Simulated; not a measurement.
```xyz
24
Lattice="3.8354 0.0000 0.0000 0.0000 3.8354 0.0000 0.0000 0.0000 34.7682" Properties=species:S:1:pos:R:3 pbc="T T T"
Cu     0.0000     0.0000     0.1634
Cl     1.9177     0.0000     1.5097
Cu     1.9177     1.9177     2.8638
Cl     0.0000     1.9177     4.2214
Cu     0.0000     0.0000     5.5776
Cl     1.9177     0.0000     6.9337
Cu     1.9177     1.9177     8.2898
Cl     0.0000     1.9177     9.6458
Cu     0.0000     0.0000    11.0020
Cl     1.9177     0.0000    12.3581
Cu     1.9177     1.9177    13.7157
Cl     0.0000     1.9177    15.0699
Cu     0.0000     0.0000    16.4162
Br     1.9177     0.0000    17.9688
Cu     1.9177     1.9177    19.5097
Br     0.0000     1.9177    21.0506
Cu     0.0000     0.0000    22.5917
Br     1.9177     0.0000    24.1328
Cu     1.9177     1.9177    25.6739
Br     0.0000     1.9177    27.2150
Cu     0.0000     0.0000    28.7561
Br     1.9177     0.0000    30.2972
Cu     1.9177     1.9177    31.8381
Br     0.0000     1.9177    33.3790
```

Method: PBE (plane waves to 420 eV, PAW). Scalar-relativistic, without spin–orbit coupling; PBE gaps are too small against experiment. Its k-point mesh 6×6×1, Fermi–Dirac width 0.01 eV.

### Question
This cell holds two materials in layers. Name them, and give its gap and band alignment.

### Answer
A (001) superlattice of 6 double layers of CuCl and 6 of CuBr (both in the zinc blende type), in-plane lattice that of CuCl; the cell holds Cu12Cl6Br6. Offsets are the edge of CuBr less that of CuCl.
```
Item                                                                   Value
------------------------------------------------------------------  --------
PBE gap of the superlattice over the mesh and listed points off it   0.43 eV
valence offset, CuBr less CuCl (PBE)                                +0.16 eV
conduction offset, CuBr less CuCl (PBE)                             +0.05 eV
```
